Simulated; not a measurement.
The parent structure is HgTe in the zinc blende structure (space group F-43m, No. 216; a = 6.651 Å).

All numbers come from PBE (PAW; 420 eV plane waves; no spin-orbit coupling), earlier PAW set.

Before the change:

| Property | Result |
|---|---|
| Pressure | 0.0 GPa |
| Band gap | zero |

Modification: an isotropic linear strain of −4.48 %, atoms relaxed at fixed cell.

Predict the new energy relative to the base, pressure and band gap.

The energy grows by 86 meV/atom; the pressure goes from zero to 6.7 GPa; the band gap remains zero.

Spin-orbit coupling, missing from the scalar runs, can matter with Hg and Te. No phonon test of stability was made. The final runs are not spin-polarised. The zero gap of the unstrained crystal is a property of the material: zinc blende HgTe is a semimetal with inverted bands. The strained cell is a hypothetical one, since real HgTe leaves the zinc blende structure for the cinnabar one well below this pressure.
